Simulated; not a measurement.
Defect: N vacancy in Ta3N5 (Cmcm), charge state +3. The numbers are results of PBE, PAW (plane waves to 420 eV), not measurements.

96-site cell at the relaxed PBE lattice, the Γ point alone, smearing 0.01 eV, spin-restricted, no finite-size correction. Static, classical nuclei. Spin-orbit coupling is left out. The charge state is imposed; whether it is stable for some Fermi level was not computed. Forms of the defect that were not tried may lie lower.

Barriers: single points on a 2×2×2 k-point mesh shifted by half a step at the bands' geometries (they differ from the bands' own by up to 0.18 eV, and are uncertain by about as much).

Relaxed starting cell (atoms counted from 1):

```yaml
crystal:
  lattice:
    - [11.70456, 0.00000, 0.00000]
    - [0.00000, 10.30543, 0.00000]
    - [0.00000, 0.00000, 10.33935]
  atoms:
    - { symbol: Ta, position: [0.16643, 0.28897, 0.22811] }
    - { symbol: Ta, position: [0.50118, 0.30448, 0.24975] }
    - { symbol: Ta, position: [0.83163, 0.30445, 0.24979] }
    - { symbol: Ta, position: [0.99212, 0.19558, 0.75354] }
    - { symbol: Ta, position: [0.34065, 0.19558, 0.75364] }
    - { symbol: Ta, position: [0.66638, 0.19535, 0.75114] }
    - { symbol: Ta, position: [0.99865, 0.13954, 0.43788] }
    - { symbol: Ta, position: [0.33415, 0.13959, 0.43798] }
    - { symbol: Ta, position: [0.66637, 0.13392, 0.43828] }
    - { symbol: Ta, position: [0.16638, 0.34907, 0.58373] }
    - { symbol: Ta, position: [0.50148, 0.36797, 0.56010] }
    - { symbol: Ta, position: [0.83127, 0.36804, 0.56002] }
    - { symbol: Ta, position: [0.16637, 0.36352, 0.93678] }
    - { symbol: Ta, position: [0.50108, 0.36872, 0.93958] }
    - { symbol: Ta, position: [0.83171, 0.36866, 0.93961] }
    - { symbol: Ta, position: [0.99252, 0.13122, 0.05913] }
    - { symbol: Ta, position: [0.34025, 0.13121, 0.05922] }
    - { symbol: Ta, position: [0.66637, 0.13176, 0.05909] }
    - { symbol: N, position: [0.49877, 0.45346, 0.38174] }
    - { symbol: N, position: [0.83414, 0.45348, 0.38172] }
    - { symbol: N, position: [0.00001, 0.05012, 0.61840] }
    - { symbol: N, position: [0.33290, 0.05013, 0.61847] }
    - { symbol: N, position: [0.66642, 0.04820, 0.61777] }
    - { symbol: N, position: [0.99772, 0.04509, 0.88100] }
    - { symbol: N, position: [0.33483, 0.04506, 0.88105] }
    - { symbol: N, position: [0.66637, 0.04644, 0.88136] }
    - { symbol: N, position: [0.16651, 0.45143, 0.13042] }
    - { symbol: N, position: [0.49992, 0.45313, 0.11836] }
    - { symbol: N, position: [0.83277, 0.45307, 0.11834] }
    - { symbol: N, position: [0.99692, 0.30977, 0.57893] }
    - { symbol: N, position: [0.33585, 0.30978, 0.57900] }
    - { symbol: N, position: [0.66641, 0.30961, 0.57506] }
    - { symbol: N, position: [0.16640, 0.22035, 0.42637] }
    - { symbol: N, position: [0.49872, 0.19091, 0.42617] }
    - { symbol: N, position: [0.83406, 0.19084, 0.42607] }
    - { symbol: N, position: [0.16641, 0.18367, 0.07207] }
    - { symbol: N, position: [0.50160, 0.18967, 0.07502] }
    - { symbol: N, position: [0.83117, 0.18950, 0.07507] }
    - { symbol: N, position: [0.99957, 0.30889, 0.92792] }
    - { symbol: N, position: [0.33321, 0.30893, 0.92791] }
    - { symbol: N, position: [0.66641, 0.31063, 0.92648] }
    - { symbol: N, position: [0.16641, 0.26010, 0.75631] }
    - { symbol: N, position: [0.50131, 0.25855, 0.75235] }
    - { symbol: N, position: [0.83147, 0.25838, 0.75238] }
    - { symbol: N, position: [0.99873, 0.23916, 0.24739] }
    - { symbol: N, position: [0.33410, 0.23907, 0.24751] }
    - { symbol: N, position: [0.66639, 0.24245, 0.25172] }
    - { symbol: Ta, position: [0.99660, 0.80460, 0.24757] }
    - { symbol: Ta, position: [0.33619, 0.80455, 0.24762] }
    - { symbol: Ta, position: [0.66639, 0.80473, 0.24958] }
    - { symbol: Ta, position: [0.16639, 0.69505, 0.76157] }
    - { symbol: Ta, position: [0.50004, 0.69582, 0.74963] }
    - { symbol: Ta, position: [0.83267, 0.69585, 0.74965] }
    - { symbol: Ta, position: [0.16643, 0.66956, 0.45215] }
    - { symbol: Ta, position: [0.50076, 0.63444, 0.43925] }
    - { symbol: Ta, position: [0.83206, 0.63450, 0.43927] }
    - { symbol: Ta, position: [0.99370, 0.87291, 0.56031] }
    - { symbol: Ta, position: [0.33913, 0.87292, 0.56035] }
    - { symbol: Ta, position: [0.66639, 0.86868, 0.56112] }
    - { symbol: Ta, position: [0.99685, 0.86364, 0.93793] }
    - { symbol: Ta, position: [0.33586, 0.86366, 0.93804] }
    - { symbol: Ta, position: [0.66637, 0.86507, 0.93868] }
    - { symbol: Ta, position: [0.16638, 0.63604, 0.06918] }
    - { symbol: Ta, position: [0.50064, 0.63397, 0.06186] }
    - { symbol: Ta, position: [0.83212, 0.63392, 0.06180] }
    - { symbol: N, position: [0.00234, 0.95683, 0.38205] }
    - { symbol: N, position: [0.33028, 0.95683, 0.38214] }
    - { symbol: N, position: [0.66625, 0.95370, 0.38135] }
    - { symbol: N, position: [0.16656, 0.53625, 0.58418] }
    - { symbol: N, position: [0.50184, 0.54840, 0.61777] }
    - { symbol: N, position: [0.83082, 0.54841, 0.61779] }
    - { symbol: N, position: [0.16644, 0.54366, 0.88157] }
    - { symbol: N, position: [0.49888, 0.54778, 0.88155] }
    - { symbol: N, position: [0.83405, 0.54776, 0.88156] }
    - { symbol: N, position: [0.99652, 0.95212, 0.11742] }
    - { symbol: N, position: [0.33650, 0.95213, 0.11751] }
    - { symbol: N, position: [0.66641, 0.95240, 0.11759] }
    - { symbol: N, position: [0.16639, 0.81081, 0.57547] }
    - { symbol: N, position: [0.50000, 0.81170, 0.57360] }
    - { symbol: N, position: [0.83282, 0.81165, 0.57360] }
    - { symbol: N, position: [0.99767, 0.69238, 0.42298] }
    - { symbol: N, position: [0.33517, 0.69242, 0.42299] }
    - { symbol: N, position: [0.66640, 0.69107, 0.42405] }
    - { symbol: N, position: [0.99997, 0.69056, 0.07344] }
    - { symbol: N, position: [0.33278, 0.69058, 0.07354] }
    - { symbol: N, position: [0.66642, 0.69055, 0.07211] }
    - { symbol: N, position: [0.16642, 0.80442, 0.92511] }
    - { symbol: N, position: [0.49979, 0.80965, 0.92451] }
    - { symbol: N, position: [0.83295, 0.80971, 0.92449] }
    - { symbol: N, position: [0.00092, 0.75758, 0.74887] }
    - { symbol: N, position: [0.33185, 0.75752, 0.74878] }
    - { symbol: N, position: [0.66638, 0.75926, 0.74866] }
    - { symbol: N, position: [0.16640, 0.73844, 0.24801] }
    - { symbol: N, position: [0.50021, 0.74182, 0.24715] }
    - { symbol: N, position: [0.83259, 0.74187, 0.24716] }
```
Cell charge +3.

End state 1 differs by these moves (Å; atoms that move under 0.08 Å are left out):

```
atom  element     Δx     Δy     Δz
----  -------  -----  -----  -----
1          Ta   0.00   0.17   0.10
7          Ta  -0.06  -0.12   0.01
8          Ta   0.06  -0.12   0.01
10         Ta   0.00  -0.19  -0.38
16         Ta   0.05   0.06   0.02
17         Ta  -0.05   0.06   0.02
27          N   0.00   0.05  -0.13
33          N   0.00  -0.32  -0.02
36          N   0.00   0.13   0.02
51         Ta   0.00   0.17   0.10
54         Ta   0.00  -0.19  -0.38
57         Ta   0.06  -0.12   0.01
58         Ta  -0.06  -0.12   0.01
60         Ta  -0.05   0.06   0.02
61         Ta   0.05   0.06   0.02
69          N   0.00  -0.74  -1.75
72          N   0.00   0.05  -0.13
78          N   0.00  -0.32  -0.02
87          N   0.00   0.13   0.02
```

Predict the forward and backward barriers to end state 1 from PBE, PAW.

forward 0.28 eV, backward 0.28 eV; at the saddle point atom 69 has neighbours 2 Ta at 1.86 Å. The program found a first-order saddle point.

End state 2 differs by these moves (Å; atoms that move under 0.08 Å are left out):

```csv
atom,element,Δx,Δy,Δz
1,Ta,0.00,0.00,0.45
7,Ta,-0.07,-0.09,0.02
8,Ta,0.07,-0.09,0.02
10,Ta,0.00,0.15,-0.22
13,Ta,0.00,-0.15,-0.22
16,Ta,0.07,0.09,0.02
17,Ta,-0.07,0.09,0.02
27,N,0.00,0.00,2.47
30,N,0.03,-0.01,-0.08
31,N,-0.03,-0.01,-0.08
33,N,0.00,-0.38,0.01
36,N,0.00,0.38,0.01
39,N,-0.03,0.01,-0.08
40,N,0.03,0.01,-0.08
42,N,0.00,0.00,-0.14
51,Ta,0.00,0.00,-0.24
54,Ta,0.00,-0.35,-0.23
57,Ta,0.04,-0.10,0.01
58,Ta,-0.04,-0.10,0.01
60,Ta,-0.04,0.10,0.01
61,Ta,0.04,0.10,0.01
63,Ta,0.00,0.35,-0.23
66,N,-0.07,-0.05,0.00
67,N,0.07,-0.05,0.00
69,N,0.00,0.08,0.35
72,N,0.00,-0.08,0.35
75,N,0.07,0.05,0.00
76,N,-0.07,0.05,0.00
```

Give the forward and backward barriers to end state 2 at the level PBE, PAW.

forward 1.08 eV, backward 1.08 eV; at the saddle point atom 27 has neighbours Ta at 1.93, 2 Ta at 2.31 Å. The check of the saddle point's order was inconclusive, and it lies on a symmetry element of the cell, where a band can be held.

End state 3 differs by these moves (Å; atoms that move under 0.08 Å are left out):

```
atom  element     Δx     Δy     Δz
----  -------  -----  -----  -----
1          Ta   0.00   0.35   0.11
4          Ta   0.09  -0.01  -0.06
5          Ta  -0.09  -0.02  -0.06
7          Ta  -0.21  -0.05  -0.01
8          Ta   0.21  -0.05  -0.01
9          Ta   0.00  -0.11   0.09
10         Ta   0.00   0.29  -0.09
16         Ta   0.12   0.01  -0.02
17         Ta  -0.12   0.02  -0.02
21          N   0.08  -0.04  -0.01
22          N  -0.08  -0.04  -0.01
27          N   0.00   0.08  -0.17
30          N   0.09  -0.08  -0.16
31          N  -0.09  -0.08  -0.17
33          N   0.00   2.31  -0.38
34          N   0.08  -0.08  -0.03
35          N  -0.08  -0.08  -0.03
36          N   0.00   0.12  -0.03
45          N   0.15  -0.02   0.21
46          N  -0.15  -0.02   0.21
47          N   0.00   0.08  -0.05
51         Ta   0.00   0.07  -0.10
54         Ta   0.00  -0.36  -0.18
57         Ta   0.08  -0.08  -0.01
58         Ta  -0.08  -0.08  -0.01
59         Ta   0.00  -0.10   0.02
63         Ta   0.00   0.07  -0.15
66          N  -0.07  -0.05  -0.01
67          N   0.07  -0.05  -0.01
69          N   0.00   0.17   0.38
75          N   0.08   0.02   0.00
76          N  -0.08   0.02   0.00
78          N   0.00  -0.06  -0.05
```

Predict the forward and backward barriers to end state 3 from PBE, PAW.

forward 1.71 eV, backward 1.29 eV; at the saddle point atom 33 has neighbours Ta at 1.88, Ta at 1.90 Å. The program found a first-order saddle point.
